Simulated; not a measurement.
The parent structure is WC (space group P-6m2, No. 187; a = 2.922 Å, c = 2.846 Å; relaxed with 0.1 eV smearing). Axes: x lies along a and z along c of the hexagonal cell.

Method: plane-wave PAW DFT at the PBE level (unnamed code 420 eV), without spin-orbit coupling.

Strains are applied to the cell and any free atomic positions relax.

One change was made to it. Results:

The energy goes up by 2.9 meV/atom; the shortest interatomic distance decreases by 0.016 Å to 2.191 Å; the band gap is still zero.

Name the change that was made.
(A) tensor shear ε_xz = +2.00 %
(B) tensor shear ε_xz = +1.14 %
(C) tensor shear ε_xz = +1.71 %
(D) tensor shear ε_xz = +1.43 %
(E) tensor shear ε_xz = +0.86 %

E, tensor shear ε_xz = +0.86 %. For comparison, the energy relative to the base in the other runs: tensor shear ε_xz = +1.43 % gives +8.0 meV/atom; tensor shear ε_xz = +1.71 % gives +11 meV/atom; tensor shear ε_xz = +2.00 % gives +16 meV/atom; tensor shear ε_xz = +1.14 % gives +5.1 meV/atom.

Whether these cells are dynamically stable was not tested. All final runs are without spin polarisation.
